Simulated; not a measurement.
Starting geometry of a relaxation of a model of amorphous W₂₄C₁₂N₁₂, as a machine-learned potential (CHGNet) left it. It is a model cell: composition and starting density were chosen by hand, and all elements were melted together.

```yaml
crystal:
  lattice:
    - [8.18101, 0.00000, 0.00000]
    - [0.00000, 8.18101, 0.00000]
    - [0.00000, 0.00000, 8.18101]
  atoms:
    - { symbol: W, position: [0.82383, 0.09364, 0.34210] }
    - { symbol: W, position: [0.52078, 0.92144, 0.20494] }
    - { symbol: W, position: [0.80298, 0.33844, 0.99248] }
    - { symbol: W, position: [0.14341, 0.78606, 0.92089] }
    - { symbol: W, position: [0.23635, 0.11275, 0.76927] }
    - { symbol: W, position: [0.58874, 0.24236, 0.72478] }
    - { symbol: W, position: [0.07071, 0.09154, 0.07502] }
    - { symbol: W, position: [0.91187, 0.52213, 0.28734] }
    - { symbol: W, position: [0.88143, 0.04187, 0.77586] }
    - { symbol: W, position: [0.95432, 0.80581, 0.48130] }
    - { symbol: W, position: [0.54087, 0.89463, 0.86415] }
    - { symbol: W, position: [0.57738, 0.41920, 0.26038] }
    - { symbol: W, position: [0.98860, 0.38010, 0.64004] }
    - { symbol: W, position: [0.48325, 0.55848, 0.94633] }
    - { symbol: W, position: [0.42704, 0.21471, 0.03755] }
    - { symbol: W, position: [0.85317, 0.81933, 0.11879] }
    - { symbol: W, position: [0.30375, 0.80294, 0.61557] }
    - { symbol: W, position: [0.15591, 0.44489, 0.95990] }
    - { symbol: W, position: [0.39881, 0.12722, 0.44954] }
    - { symbol: W, position: [0.19317, 0.32633, 0.29736] }
    - { symbol: W, position: [0.32906, 0.46418, 0.59246] }
    - { symbol: W, position: [0.59582, 0.66446, 0.46800] }
    - { symbol: W, position: [0.28414, 0.65795, 0.25689] }
    - { symbol: W, position: [0.76653, 0.59764, 0.78176] }
    - { symbol: C, position: [0.80552, 0.07042, 0.04653] }
    - { symbol: C, position: [0.51403, 0.66715, 0.71083] }
    - { symbol: C, position: [0.66736, 0.12575, 0.94116] }
    - { symbol: C, position: [0.05709, 0.65123, 0.11859] }
    - { symbol: C, position: [0.37756, 0.79038, 0.03600] }
    - { symbol: C, position: [0.08044, 0.91350, 0.68262] }
    - { symbol: C, position: [0.40487, 0.84904, 0.40158] }
    - { symbol: C, position: [0.45911, 0.02365, 0.67021] }
    - { symbol: C, position: [0.28856, 0.09195, 0.21032] }
    - { symbol: C, position: [0.36777, 0.35057, 0.82074] }
    - { symbol: C, position: [0.35415, 0.44463, 0.14054] }
    - { symbol: C, position: [0.72562, 0.56603, 0.08622] }
    - { symbol: N, position: [0.01597, 0.94448, 0.28622] }
    - { symbol: N, position: [0.01784, 0.25109, 0.85977] }
    - { symbol: N, position: [0.02470, 0.58437, 0.80035] }
    - { symbol: N, position: [0.79540, 0.82106, 0.86638] }
    - { symbol: N, position: [0.72640, 0.85248, 0.35374] }
    - { symbol: N, position: [0.82314, 0.19536, 0.57787] }
    - { symbol: N, position: [0.15370, 0.63853, 0.47754] }
    - { symbol: N, position: [0.59132, 0.15991, 0.28433] }
    - { symbol: N, position: [0.18058, 0.24574, 0.53891] }
    - { symbol: N, position: [0.84151, 0.57445, 0.53028] }
    - { symbol: N, position: [0.95135, 0.28189, 0.23063] }
    - { symbol: N, position: [0.55011, 0.39567, 0.50783] }
```

Method: PBE, scalar-relativistic without spin-orbit coupling (plane waves to 420 eV, PAW). Sampling: one k-point at (1/4, 1/4, 1/4); Fermi-Dirac width 0.1 eV; no spin polarisation. One k-point is coarse where levels lie close to the Fermi energy, as here: forces can move by some tenths of an eV/Å on a denser mesh. The cell may change its volume, not its shape.

Cut-offs for bonds: W-W 3.04 Å, W-C 2.35 Å, W-N 2.64 Å, C-C 1.78 Å, C-N 1.76 Å, N-N 1.70 Å. Two cations that share two anions don't count as bonded, nor two that share one unless they lie closer than W-W 2.95 Å, W-C 2.29 Å, C-C 1.63 Å.

What does the relaxation do?

The energy falls by 107 meV/atom in 87 steps, and the largest force component goes from 2.50 to 0.012 eV/Å. The calculation finished and met its thresholds. The volume changes by +1.9 %, to 557.7 Å³ (the energy change holds a step of up to some meV/atom where a fresh plane-wave basis is taken at the new cell). Stress components of up to 2.1 GPa stay. Mean coordination at one set of cut-offs (W counts its N neighbours alone, not its bonds to C or W): W 2.33 to 2.17, C 5.17 to 4.83, N 4.67 to 4.33.

Which 12 atoms move most, and how (Å, apart from the cell's own change and a common shift)?


| atom | dx | dy | dz |
|---|---|---|---|
| N47 | 0.42 | 1.24 | -1.01 |
| C28 | 0.18 | 1.01 | 0.30 |
| N37 | -0.38 | 0.64 | 0.58 |
| W1 | 0.05 | 0.83 | 0.44 |
| N41 | 0.28 | -0.64 | -0.49 |
| W13 | 0.31 | 0.56 | -0.49 |
| W10 | 0.40 | -0.11 | -0.64 |
| W18 | -0.35 | -0.29 | -0.54 |
| N48 | 0.48 | 0.14 | 0.46 |
| N38 | -0.19 | -0.51 | 0.38 |
| W16 | -0.14 | -0.34 | -0.54 |
| N44 | 0.09 | -0.15 | 0.56 |
